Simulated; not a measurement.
Input for Cu-slab alone, frozen as in the stack:

Input:
```yaml
crystal:
  lattice:
    - [2.546726474, 0.0, 0.0]
    - [-1.273363237, 2.205529823, 0.0]
    - [0.0, 0.0, 32.212]
  atoms:
    - { symbol: Cu, position: [0.333333333, 0.666666667, 0.524800136] }
    - { symbol: Cu, position: [0.0, 0.0, 0.589592616] }
    - { symbol: Cu, position: [0.666666667, 0.333333333, 0.652832596] }
    - { symbol: Cu, position: [0.333333333, 0.666666667, 0.716246824] }
  symmetry: { detect: true }
basis:
  ecutwfc: 420
  ecutrho_ratio: 4
  xc_grid: 2
kpoints:
  mp_grid: { grid: [18, 18, 1] }
hamiltonian:
  xc: pbe
  dispersion: d3bj
  pseudopotentials: { kind: paw }
scf:
  n_extra_bands: 18
  occupations: { method: fermi_dirac, width: 0.05 }
output:
  forces: true
  eigenvalues: true
efield:
  axis: 3
  dipole_correction: true
```

Method: PBE+D3(BJ) (plane waves to 420 eV, PAW). Scalar-relativistic, without spin–orbit coupling. Its k-point mesh 18×18×1, Fermi–Dirac width 0.05 eV. A dipole correction is on.

Q: What does the end of the output print (band table and long remarks left out, numbers rounded to eight decimals)?

A: 
```
SCF converged after 9 iterations
Free energy (F): -26501.503019 eV
Harris-Foulkes:  -26501.503019 eV  (|F-HF|=4.90e-8)
Internal energy: -26501.489210 eV  (E = F + TS)
E sigma→0 (E₀):  -26501.496115 eV
Entropy (-TS):   -0.013809 eV (-3.452 meV/atom)
Fermi energy:    0.863160 eV
Dipole field:    D = 0.000713 V/Å  (p = 0.000712 e·Å, saw-weighted, corrected)
Work function:   Φ+ = 4.7731 eV   Φ− = 4.7961 eV
Levels:          The Fermi level and band energies are counted from a zero that moves with the ramp; work functions are not
--- Per-component energies (eV) ---
  E_band       = -2633.501341
  E_kinetic    = 1199.432370
  E_local      = -297975.460549  (includes V_loc(G=0)·N_el)
  E_nonlocal   = 1563.037514
  E_hartree    = 147426.593121
  E_xc         = -356.540841
  E_vxc        = -459.924991  (∫ρ·V_xc dr)
  E_paw        = -6655.004211  (= ΣΔE_a)
  E_vpaw       = -1813.838600  (= ΣTr[D̂ρ^β])
  E_aug_tail   = 0.001072  (compensation charges beyond the density's cutoff)
  E_efield     = 0.000000  (sawtooth field / dipole correction)
  E_vefield    = -0.000601  (∫n·V_field dr)
  E_ewald      = 128298.197153
  E_disp       = -1.744839  (pairwise vdW)
  E_smearing   = -0.013809  (= −TS)
  E_closure    = 0.000000  (closes the sum)
  Σ components = -26501.503019   (vs F -26501.503019, Δ=0.00e0)
--- Forces (eV/Å), atoms counted from 1 ---
  atom   1  Cu     0.00000000    0.00000000     0.18675109
  atom   2  Cu    0.00000000    0.00000000    -0.16630757
  atom   3  Cu    0.00000000    0.00000000    -0.01199528
  atom   4  Cu     0.00000000     0.00000000    -0.00853965
  max |Σ_I F_I| component: 9.14e-5 eV/Å
```

Cost: roughly 28 core-seconds.
